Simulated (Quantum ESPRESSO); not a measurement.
A working Quantum ESPRESSO input for HfN (Fm-3m, 2 atoms in the cell) (DFT, PBE, plane waves, PseudoDojo standard norm-conserving (PBE) pseudopotentials):

```fortran
&CONTROL
    calculation = 'scf',
    prefix = 'pwscf',
    outdir = './work',
    pseudo_dir = './',
    tprnfor = .true.,
    tstress = .true.,
/
&SYSTEM
    ibrav = 2,
    celldm(1) = 8.3997305788,
    nat = 2,
    ntyp = 2,
    ecutwfc = 85,
    occupations = 'smearing',
    smearing = 'marzari-vanderbilt',
    degauss = 0.019992,
/
&ELECTRONS
    conv_thr = 1e-10,
    mixing_beta = 0.7,
/
ATOMIC_SPECIES
Hf   178.4900  Hf.upf
N     14.0070  N.upf
ATOMIC_POSITIONS {angstrom}
Hf    0.0000000000    0.0000000000    0.0000000000
N    -2.2224730000    2.2224730000    2.2224730000
K_POINTS {automatic}
9 9 9  0 0 0
```

The run converged in 12 iterations: free energy E − TS -1820.6942 eV; Fermi level (on the code's own zero) 19.75 eV; pressure 20.31 GPa. Each of these changes is then made, one at a time:

(1)
```diff
-    ntyp = 2,
+    ntyp = 3,
```

(2)
```diff
+    input_dft = 'tb09',
```

(3)
```diff
-    mixing_beta = 0.7,
+    mixing_beta = 0.9,
+    mixing_ndim = 2,
```

Problem. What happens in each case?

Solution. 
(1) A species count that does not match the list of species. The program stopped before any SCF iteration.
```
Error in routine  card_atomic_species (5010):
cannot read atomic specie from: ATOMIC_POSITIONS {angstrom}
```

(2) A functional that needs a library missing from this build. The program stopped before any SCF iteration.
```
Error in routine set_dft_from_name (2):
libxc needed for this functional
```

(3) A larger mixing step with a short history, which does no harm here. The run converged in 11 iterations, and against the sound input the free energy is nearly the same (within 1 meV/atom) and the pressure stays at 20.31 GPa.

The starting cell comes from a database of computed structures (which also holds hypothetical and non-ambient phases and stackings), without a prior relaxation at this level. Its lattice was rescaled by a random factor within 2.5 % of one. In the base run, with a pressure of about 20 GPa the cell is away from its equilibrium volume at this level.

Left out of this page: 3 runs of the series outside the window shown, repeating another row's setting, or not comparable.
